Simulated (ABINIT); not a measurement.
Input and output of a self-consistent single point for ZnGa2Te4 (I-4, 7 atoms in the cell) (ABINIT).

Method of the run: PBEsol, PAW (JTH v2.0 PBE PAW, files made for PBE) (plane waves; ABINIT).

```
Zn(GaTe2)2
1.0
   -2.98221     2.98221     5.91281
    2.98221    -2.98221     5.91281
    2.98221     2.98221    -5.91281
Zn Ga Te
1 2 4
Direct
  0.00000   0.00000   0.00000
  0.50000   0.50000   0.00000
  0.25000   0.75000   0.50000
  0.39751   0.89436   0.02697
  0.10564   0.13261   0.50315
  0.86739   0.37054   0.97303
  0.62946   0.60249   0.49685
```

Reference input (self-consistent single point, DFT, LDA (PW92), plane waves, PAW (JTH v2.0 LDA PAW)): pseudos = [Zn.LDA_PW-JTH.xml, Ga.LDA_PW-JTH.xml, Te.LDA_PW-JTH.xml]; ecut = 60 Ry; pawecutdg = 120 Ry; pawxcdev = 0; occopt = 1; ngkpt = 3 3 3; nshiftk = 1; shiftk = 0 0 0; potentials = JTH v2.0 LDA PAW; nband = 35; kptopt = 1; nstep = 80. This run's input differs from it in these lines:

```diff
@@ -1,4 +1,4 @@
-# Zn(GaTe2)2, JTH v2.0 LDA PAW
+# Zn(GaTe2)2, JTH v2.0 PBE PAW
 pp_dirpath "./"
-pseudos "Zn.LDA_PW-JTH.xml, Ga.LDA_PW-JTH.xml, Te.LDA_PW-JTH.xml"
+pseudos "Zn.GGA_PBE-JTH.xml, Ga.GGA_PBE-JTH.xml, Te.GGA_PBE-JTH.xml"
 acell 3*1.0 Angstrom
@@ -23,2 +23,3 @@
 pawxcdev 0
+ixc -116133
 occopt 1
```

Its files differ too (potentials: JTH v2.0 LDA PAW → JTH v2.0 PBE PAW).

Output, abridged:

```
--- !BeginCycle
solver: {iscf: 17, nstep: 80, nline: 4, wfoptalg: 10, }
tolerances: {tolvrs: 1.00E-11, }
...

     iter   Etot(hartree)      deltaE(h)  residm     nres2
 ETOT  1  -254.56435645180    -2.546E+02 2.000E+00 1.433E+01
 ETOT  2  -255.87934699565    -1.315E+00 9.972E-02 1.179E+01
 ETOT  3  -255.85454758275     2.480E-02 4.286E-02 2.259E+00
 ETOT  4  -255.85342440632     1.123E-03 1.700E-02 5.678E-01
 ETOT  5  -255.85427872479    -8.543E-04 1.626E-02 7.929E-02
   [... 25 lines left out ...]
 ETOT 31  -255.85494034382    -6.480E-12 2.270E-05 1.972E-10
 ETOT 32  -255.85494034381     8.299E-12 2.883E-05 1.449E-10
 ETOT 33  -255.85494034382    -5.230E-12 1.536E-05 7.449E-11
 ETOT 34  -255.85494034381     3.183E-12 1.912E-05 4.725E-12
 At SCF step   34       nres2   =  4.72E-12 < tolvrs=  1.00E-11 =>converged.

 Cartesian components of stress tensor (hartree/bohr^3)
  sigma(1 1)= -1.34810291E-05  sigma(3 2)=  0.00000000E+00
  sigma(2 2)= -1.34810291E-05  sigma(3 1)=  0.00000000E+00
  sigma(3 3)= -7.06850979E-06  sigma(2 1)=  0.00000000E+00

 ----iterations are completed or convergence reached----

 reduced coordinates (array xred) for    7 atoms
       0.000000000000      0.000000000000      0.000000000000
       0.500000000000      0.500000000000      0.000000000000
       0.250000000000      0.750000000000      0.500000000000
       0.397510000000      0.894360000000      0.026970000000
       0.105640000000      0.132610000000      0.503150000000
       0.867390000000      0.370540000000      0.973030000000
   [... lines left out ...]
 Fermi (or HOMO) energy (eV) =  -3.87720   Average Vxc (eV)=  -8.91060
   [... lines left out ...]
local_psp           : -2.50859977412255E+02
total_energy        : -2.55854940059829E+02
total_energy_eV     : -6.96216698644529E+03
...

-Cartesian components of stress tensor (GPa)         [Pressure=  3.3374E-01 GPa]
- sigma(1 1)= -3.96625502E-01  sigma(3 2)=  0.00000000E+00
- sigma(2 2)= -3.96625502E-01  sigma(3 1)=  0.00000000E+00
- sigma(3 3)= -2.07962703E-01  sigma(2 1)=  0.00000000E+00

 Calculation completed.
```

The run converged in 34 iterations. Against the reference run the pressure goes from -1.25 to 0.33 GPa, the largest force goes from 0.137 to 0.247 eV/Å and the gap on the mesh goes from 1.025 to 1.125 eV.

The starting cell comes from a database of computed structures (which also holds hypothetical and non-ambient phases and stackings), without a prior relaxation at this level. Its lattice was rescaled by a random factor within 2.5 % of one. Spin-orbit coupling is off. The potentials were made for another functional than the one used.

Cost on one core of a shared machine: roughly 8 min.
